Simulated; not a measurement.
The parent structure is HgSe in the zinc blende structure (space group F-43m, No. 216; a = 6.1328 Å).

Structures relaxed with PBEsol, no spin-orbit coupling.

Base:

Simulated powder pattern, Cu Kα1, λ = 1.54056 Å (kinematic, ideal powder, no thermal factors, no anomalous dispersion; the 8 strongest lines at most, above 2 %, up to 2θ = 90°):

```json
[
 {"2θ (°)": "25.13", "I/Imax (%)": "100", "hkl": "(111)"},
 {"2θ (°)": "29.10", "I/Imax (%)": "16", "hkl": "(200)"},
 {"2θ (°)": "41.62", "I/Imax (%)": "68", "hkl": "(220)"},
 {"2θ (°)": "49.24", "I/Imax (%)": "50", "hkl": "(311)"},
 {"2θ (°)": "60.32", "I/Imax (%)": "11", "hkl": "(400)"},
 {"2θ (°)": "66.39", "I/Imax (%)": "21", "hkl": "(331)"},
 {"2θ (°)": "75.95", "I/Imax (%)": "24", "hkl": "(422)"},
 {"2θ (°)": "81.48", "I/Imax (%)": "16", "hkl": "(511)"}
]
```

After one change:

Simulated powder pattern, Cu Kα1, λ = 1.54056 Å (kinematic, ideal powder, no thermal factors, no anomalous dispersion; the 8 strongest lines at most, above 2 %, up to 2θ = 90°):

```json
[
 {"2θ (°)": "25.65", "I/Imax (%)": "100"},
 {"2θ (°)": "29.70", "I/Imax (%)": "16"},
 {"2θ (°)": "42.51", "I/Imax (%)": "67"},
 {"2θ (°)": "50.31", "I/Imax (%)": "49"},
 {"2θ (°)": "61.68", "I/Imax (%)": "11"},
 {"2θ (°)": "67.93", "I/Imax (%)": "20"},
 {"2θ (°)": "77.79", "I/Imax (%)": "23"},
 {"2θ (°)": "83.51", "I/Imax (%)": "16"}
]
```

Question: Which change produced these results?
A) isotropic strain −2.50 %
B) isotropic strain +1.00 %
C) isotropic strain −2.00 %
D) isotropic strain +2.00 %

Answer: C, isotropic strain −2.00 %. Its volume per atom is 27.14 Å³ against 28.83 Å³, and its space group is F-43m (No. 216).

Whether these cells are dynamically stable was not tested. All final runs are without spin polarisation.
